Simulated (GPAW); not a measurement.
## Converging shifted k-point meshes: BN (R3m, 2 atoms in the cell)

```
CELL_PARAMETERS angstrom
      0.00000     1.79846     1.79846
      1.79846     0.00000     1.79846
      1.79846     1.79846     0.00000
ATOMIC_POSITIONS crystal
  B  0.00803 0.00803 0.00803
  N  0.25000 0.25000 0.25000
```

Level of theory: PBE, GPAW PAW datasets PBE (gpaw-data 1.0.1) (plane waves; GPAW 25.7.0).

Base settings: mode = pw; ecut = 900 eV; xc = PBE; kpts = 8 8 8; mesh shift (steps) = 0 0 0; occupations.name = fermi-dirac; occupations.width = 0.02 eV; nbands = -6; convergence.forces = 0.001 eV/Å; convergence.bands = -4.

In this ladder: kpts_shift = 0.5 0.5 0.5.

Only quantities that move along the ladder and can be compared are tabulated.

The count of work is k-points × plane waves × bands × iterations; it is no time. Core times come from one kind of shared machine, to one figure; runs under 30 s give none.

The starting cell has typed, rounded lattice constants, without a prior relaxation at this level. Its lattice was rescaled by up to half a per cent. One atom was moved a little off its site on purpose. In the base run, forces exceed 1 eV/Å. A gap is left out here, as mesh or smearing make it unsure.

Steps (kpts): 3 3 3; 4 4 4; 5 5 5; 6 6 6; 7 7 7; 8 8 8; 9 9 9; 10 10 10; 11 11 11; 12 12 12; 13 13 13; 15 15 15; 16 16 16; 18 18 18; 20 20 20; 25 25 25; 28 28 28.

Question: What is the coarsest kpts that holds the forces within 0.01 eV/Å of the last step, with all finer ones?

Answer: 6 6 6, at 0.014 of the last step's count of work; the step before is off by 0.015 eV/Å.

Question: What is the coarsest kpts that holds the free energy within 1 meV/atom of the last step, with all finer ones?

Answer: 5 5 5, at 0.0093 of the last step's count of work; the step before is off by 1.8 meV/atom.

| kpts | free energy less the last step's (meV/atom) | largest difference of a force vector from the last step's (eV/Å) | count of work / last | core time / last (rough) |
|---|---|---|---|---|
| 3 3 3 | 7.49 | 0.182 | 0.0029 | – |
| 4 4 4 | 1.83 | 0.054 | 0.0049 | – |
| 5 5 5 | 0.47 | 0.015 | 0.0093 | – |
| 6 6 6 | 0.13 | 0.004 | 0.014 | – |
| 7 7 7 | 0.05 | 0.002 | 0.022 | – |
| 8 8 8 | 0.01 | 0.000 | 0.029 | – |
| 9 9 9 | 0.01 | 0.000 | 0.042 | – |
| 10 10 10 | 0.00 | 0.000 | 0.054 | – |
| 11 11 11 | 0.00 | 0.000 | 0.072 | 0.1 |
| 12 12 12 | 0.00 | 0.000 | 0.090 | – |
| 13 13 13 | 0.00 | 0.000 | 0.11 | 0.1 |
| 15 15 15 | 0.00 | 0.000 | 0.17 | 0.1 |
| 16 16 16 | 0.00 | 0.000 | 0.20 | 0.3 |
| 18 18 18 | 0.00 | 0.000 | 0.28 | 0.2 |
| 20 20 20 | 0.00 | 0.000 | 0.38 | 0.5 |
| 25 25 25 | 0.00 | 0.000 | 0.72 | 0.8 |
| 28 28 28 | 0.00 | 0.000 | 1.0 | 1 |
